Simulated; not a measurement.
# Defect calculation: Li interstitial in metastable zinc-blende AlN

Computed with PBE, PAW (plane waves to 420 eV). Cell: 64 sites, 2×2×2; final energies on a 2×2×2 shifted mesh. Site at the start: void with 4N nearest. Charged cells carry a point-charge image correction with potential alignment at far atoms. Dielectric constants: PBE linear response of the host. Host gap at this level: 3.31 eV. A cell of this size leaves errors of a few tenths of an eV. Levels are measured in PBE's own, too narrow, gap. Spin–orbit coupling is left out. Each state is the lowest found from its start.

Formation energies E_f are given with the Fermi level at the valence-band maximum. Chemical conditions: Al-rich (Δμ(Li) = -0.37 eV, bounded by LiAl (Fd-3m); only phases computed here count, gases as isolated molecules at 0 K). Reference phases: Li: bcc Li.

The name describes the start; the neighbours show where the added atom ended.

```json
[
 {"charge": "+1", "moment (μB)": "not spin-polarised", "largest move off a lattice site (Å)": "0.10", "neighbours of the added atom at the end (Å)": "N 1.87, N 1.87, N 1.87, N 1.87", "image correction with alignment (eV)": "0.35", "E_f, Al-rich (eV)": "-0.71"},
 {"charge": "0*", "moment (μB)": "1.0", "largest move off a lattice site (Å)": "0.11", "neighbours of the added atom at the end (Å)": "N 1.87, N 1.87, N 1.88, N 1.88", "image correction with alignment (eV)": "–", "E_f, Al-rich (eV)": "–"}
]
```

* At this level the carrier isn't localised at the defect: at charge 0 electrons occupy the conduction band. Such a state is shallow or no state of the defect, and this cell gives it no level.

No other site or start that was run ended lower by more than 0.1 eV.
